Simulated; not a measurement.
Consider HfO2 (space group P4_2/nmc, No. 137; a = 3.567 Å, c = 5.166 Å).

One thing is altered: every lattice vector is stretched by 2.40 %; the atoms relax in the strained cell.

Levels (PAW): PBEsol (420 eV, no spin-orbit coupling); HSE06 (420 eV, no spin-orbit coupling).

The geometry is relaxed with PBEsol.

| Item | Result |
|---|---|
| PBEsol band gap | 4.43 eV |

Problem. What does HSE06 give at this geometry for the band gap?

Solution. The band gap grows by 1.78 eV (4.43 eV → 6.21 eV).

Single points use the geometry relaxed with PBEsol. The hybrid gap comes from the SCF mesh plus the semilocal run's edge points and a few special points and is an upper bound. Spin-orbit coupling, missing from the scalar runs, can matter with Hf. No phonon test of stability was made. This is not the structure that HfO2 has at room temperature and ambient pressure.
